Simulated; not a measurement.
A self-consistent single point of YbNi₄Au (F-43m, 6 atoms in the cell) with the unnamed code.

Computed with PBEsol with spin-orbit coupling, PAW files made with PBE (plane waves; the unnamed code).

```yaml
crystal:
  lattice:
    - [2.43682, 1.40690, 3.97930]
    - [-2.43682, 1.40690, 3.97930]
    - [0.00000, -2.81379, 3.97930]
  atoms:
    - { symbol: Yb, position: [0.25000, 0.25000, 0.25000] }
    - { symbol: Ni, position: [0.62501, 0.62501, 0.12498] }
    - { symbol: Ni, position: [0.12498, 0.62501, 0.62501] }
    - { symbol: Ni, position: [0.62501, 0.12498, 0.62501] }
    - { symbol: Ni, position: [0.62500, 0.62500, 0.62500] }
    - { symbol: Au, position: [0.00000, 0.00000, 0.00000] }
```

Reference input (self-consistent single point, DFT, PBEsol, plane waves, PAW files made with PBE): kpoints.mp_grid.grid = 7 7 7; hamiltonian.xc = pbesol; hamiltonian.pseudopotentials = {kind: paw} (the program's default PAW files); scf.occupations.method = gaussian; scf.occupations.width = 0.272 eV. This run's input differs from it in these lines:

Unnamed-code input:
```diff
@@ -16,3 +16,6 @@
   xc: pbesol
-  pseudopotentials: { paw: { folder: ./paw }, kind: paw }
+  pseudopotentials: { paw: { folder: ./paw }, kind: paw_fr }
+magnetization:
+  noncollinear: true
+  spin_orbit: true
 scf:
```

Output, abridged:

```
SCF iter   1: F=—  HF=-49996.378679 eV  |F-HF|=—  |Δ(HF+E_count)|=         —  Δρ=5.87e-1  dr2=3.75e2  dr2_m=0.00e0 (ungated)  ethr=3.10e-3  |M|=0.00e0 ∫|m|=0.00e0 μB  |m|>n=0.0e0 m-floor=0.0e0 τ_xc=0.0e0  β_m=0.30  ⟨swp⟩=8.3  Hψ=15306  notcnv=0
all-band conjugate gradients solve this SCF's bands
preconditioner: auto → Kerker (q_TF=auto, 2.887 Å⁻¹)
spin=Noncollinear: Kerker preconditioning applied to the charge; magnetization (m_x, m_y, m_z) channels mix plain (no charge-response kernel on spin).
   [... lines left out ...]
SCF iter  37: F=—  HF=-49961.171173 eV  |F-HF|=—  |Δ(HF+E_count)|=   9.52e-9  Δρ=1.32e-5  dr2=1.27e-7  dr2_m=0.00e0 (ungated)  ethr=5.61e-10  |M|=0.00e0 ∫|m|=0.00e0 μB  |m|>n=0.0e0 m-floor=0.0e0 τ_xc=0.0e0  β_m=0.65  ⟨swp⟩=1.4  Hψ=2548  notcnv=0  defer=226
SCF iter  38: F=-49961.171173 eV  HF=-49961.171173 eV  |F-HF|=4.66e-8  |Δ(HF+E_count)|=  3.57e-10  Δρ=9.58e-6  dr2=7.54e-8  dr2_m=0.00e0 (ungated)  ethr=8.70e-11  |M|=0.00e0 ∫|m|=0.00e0 μB  |m|>n=0.0e0 m-floor=0.0e0 τ_xc=0.0e0  ⟨swp⟩=14.4  Hψ=16096  notcnv=0
SCF 1 converged in 38 iterations: F = -49961.171173 eV  dr2 = 7.54e-8
Magnetization: |M| = 0.0000 μB,  M = (+0.0000, +0.0000, +0.0000) μB
Absolute magnetization: 0.0000 μB (∫|m|)
  site 0: m = (+0.0000, +0.0000, +0.0000) μB, |m| = 0.0000 μB  (R = 1.18 Å)
  site 1: m = (+0.0000, +0.0000, +0.0000) μB, |m| = 0.0000 μB  (R = 1.01 Å)
  site 2: m = (+0.0000, +0.0000, +0.0000) μB, |m| = 0.0000 μB  (R = 1.01 Å)
  site 3: m = (+0.0000, +0.0000, +0.0000) μB, |m| = 0.0000 μB  (R = 1.01 Å)
  site 4: m = (+0.0000, +0.0000, +0.0000) μB, |m| = 0.0000 μB  (R = 1.01 Å)
  site 5: m = (+0.0000, +0.0000, +0.0000) μB, |m| = 0.0000 μB  (R = 1.18 Å)
Free energy (F): -49961.171173 eV
Internal energy: -49960.752986 eV  (E = F + TS)
E sigma→0 (E₀):  -49960.962079 eV
Entropy (-TS):   -0.418187 eV (-69.698 meV/atom)
Fermi energy:    18.165114 eV
   [... lines left out ...]
  atom   6  Au     0.00000000     0.00000000     0.00000000
--- Stress (GPa, compression-positive) ---
       -4.047762       0.000000       0.000000
       -0.000000      -4.047762       0.000000
        0.000000       0.000000      -4.047762
  P = ⅓ Tr σ = -4.0478 GPa (-40.478 kbar)
  The stress holds the Pulay correction. Without it, at fixed plane waves, as pw.x and ABINIT print it: P = -4.2026 GPa
```

The run converged in 38 iterations, in a non-magnetic state. No starting moments were set and the reference run has no spin polarization, so magnetic states of the Yb 4f shell and of Ni were not tried, and the zero moments do not show that the compound is non-magnetic. Against the reference run the pressure goes from -3.34 to -4.05 GPa and the largest force goes from 0.134 to 0.143 eV/Å.

The starting cell comes from a database of computed structures (which also holds hypothetical and non-ambient phases and stackings), without a prior relaxation at this level. With a pressure of about -4 GPa the cell is away from its equilibrium volume at this level. The unnamed code's pressure includes its estimate of the finite-basis (Pulay) stress.

Cost on one core of a shared machine: roughly 2 min.
